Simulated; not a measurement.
System: Al-vacancy pair (Al on one host W site, one W site vacant) in WN (P-6m2) (neutral cell). Method: PBE, PAW (plane waves to 420 eV).

Cell of 54 host sites held at the relaxed PBE lattice; a 2×2×2 k-point mesh shifted by half a step along c; Fermi-Dirac width 0.10 eV, spin-restricted; finite-size errors left in. No zero-point or tunnelling terms. Spin-orbit coupling is left out. The host's phase is taken as given; its stability against other phases was not computed. Forms of the defect that were not tried may lie lower.

Barriers: single points on a 4×4×3 k-point mesh shifted by half a step along c at the bands' geometries.

Relaxed starting cell (atoms counted from 1):

```
CELL_PARAMETERS angstrom
      8.60062     0.00000     0.00000
     -4.30031     7.44836     0.00000
      0.00000     0.00000     8.71803
ATOMIC_POSITIONS crystal
  Al 0.99567 0.02939 0.16775
  W  0.00028 0.99850 0.49883
  W  0.00028 0.99850 0.83673
  W  0.00030 0.33386 0.49164
  W  0.00030 0.33387 0.84388
  W  0.99865 0.66441 0.16773
  W  0.99939 0.66611 0.50011
  W  0.99939 0.66612 0.83535
  W  0.33292 0.00061 0.16785
  W  0.33310 0.99951 0.49982
  W  0.33311 0.99947 0.83587
  W  0.33802 0.33874 0.16774
  W  0.33301 0.33335 0.49941
  W  0.33301 0.33334 0.83607
  W  0.33189 0.66487 0.16772
  W  0.33314 0.66627 0.50005
  W  0.33316 0.66628 0.83542
  W  0.65720 0.99752 0.16776
  W  0.66873 0.00014 0.50216
  W  0.66874 0.00013 0.83336
  W  0.66725 0.33195 0.16773
  W  0.66773 0.33526 0.50099
  W  0.66772 0.33525 0.83449
  W  0.66846 0.67334 0.16786
  W  0.66708 0.66640 0.50156
  W  0.66709 0.66640 0.83412
  N  0.21531 0.10990 0.00573
  N  0.21529 0.10991 0.32985
  N  0.22499 0.11146 0.66781
  N  0.22428 0.44557 0.99658
  N  0.22429 0.44557 0.33894
  N  0.22307 0.44414 0.66777
  N  0.22041 0.77615 0.00659
  N  0.22038 0.77608 0.32888
  N  0.22119 0.77765 0.66773
  N  0.55613 0.11278 0.99989
  N  0.55613 0.11279 0.33567
  N  0.55521 0.11097 0.66776
  N  0.55836 0.44737 0.99641
  N  0.55838 0.44740 0.33905
  N  0.55493 0.44410 0.66774
  N  0.55593 0.77732 0.99818
  N  0.55593 0.77734 0.33745
  N  0.55607 0.77789 0.66781
  N  0.88612 0.10625 0.99197
  N  0.88612 0.10623 0.34354
  N  0.88963 0.11141 0.66774
  N  0.88785 0.44534 0.99664
  N  0.88783 0.44533 0.33888
  N  0.88847 0.44457 0.66775
  N  0.89057 0.78215 0.00243
  N  0.89057 0.78213 0.33319
  N  0.88822 0.77535 0.66780
```

End state 1 differs by these moves (Å; atoms that move under 0.08 Å are left out):

```json
[
 {"atom": "1", "element": "Al", "Δx": "-1.16", "Δy": "2.01", "Δz": "0.00"},
 {"atom": "27", "element": "N", "Δx": "0.07", "Δy": "0.01", "Δz": "-0.08"},
 {"atom": "28", "element": "N", "Δx": "0.07", "Δy": "0.02", "Δz": "0.08"},
 {"atom": "30", "element": "N", "Δx": "-0.05", "Δy": "-0.05", "Δz": "0.08"},
 {"atom": "31", "element": "N", "Δx": "-0.05", "Δy": "-0.05", "Δz": "-0.08"}
]
```

Problem. What is the computed forward and backward barriers to end state 1 (PBE, PAW)?

Solution. forward 0.40 eV, backward 0.40 eV; at the saddle point atom 1 has neighbours 2 N at 1.85 Å. The program found a first-order saddle point.
